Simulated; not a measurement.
Calculation: PBE with D3(BJ) dispersion (plane waves to 420 eV, PAW).

Plane-averaged electrostatic potential energy along the normal, in eV from the Fermi level, for H2O on the 1x1 (111) surface of fcc Pt, one in a 2x2 cell, started at the site 'hollow Pt-Pt-Pt over Pt at depth 2.3 Å':

(z (Å), V (eV)): (5.20, 5.67); (5.49, 5.67); (5.78, 5.67); (6.07, 5.66); (6.36, 5.66); (6.64, 5.65); (6.93, 5.63); (7.22, 5.57); (7.51, 5.45); (7.80, 5.17); (8.09, 4.53); (8.38, 3.04); (8.67, -0.72); (8.96, -9.46); (9.24, -18.82); (9.53, -23.28); (9.82, -20.45); (10.11, -11.97); (10.40, -2.98); (10.69, 0.22); (10.98, -2.16); (11.27, -10.57); (11.56, -19.54); (11.84, -23.58); (12.13, -20.58); (12.42, -12.15); (12.71, -3.42); (13.00, -0.70); (13.29, -4.39); (13.58, -13.53); (13.87, -21.42); (14.16, -23.45); (14.44, -18.53); (14.73, -9.25); (15.02, -1.59); (15.31, -0.22); (15.60, -4.90); (15.89, -14.36); (16.18, -21.81); (16.47, -22.91); (16.76, -16.97); (17.04, -7.22); (17.33, 0.33); (17.62, 3.11); (17.91, 3.99); (18.20, 3.69); (18.49, 1.75); (18.78, -0.01); (19.07, 1.21); (19.36, 3.16); (19.64, 4.39); (19.93, 4.70); (20.22, 4.82); (20.51, 4.86); (20.80, 4.88); (21.09, 4.89); (21.38, 4.89); (21.67, 4.89); (21.96, 4.89); (22.24, 4.89); (22.53, 4.89); (22.82, 4.89); (23.11, 4.89)

Model: 19-atom slab, 6.9 Å thick at the start under the adsorbate (thin: gaps and levels are the slab's own), 6x6x1 mesh, Fermi-Dirac 0.1 eV, dipole correction, 8 atoms held, the rest relaxed; no symmetry held; no spin, no spin-orbit, no U. At the end it is bonded to Pt. In D3-corrected PBE it is, or lies within 0.03 eV of, the lowest of the starts that converged.

Problem. The surface cell has an area of 27.30 Å². What dipole along the normal does the step between the two vacuum levels imply?

Solution. the top vacuum level lies 0.78 eV below the bottom one; p = −ε₀ A ΔV (ε₀ = 0.005526 e/(V·Å)) gives 0.12 e·Å a cell.
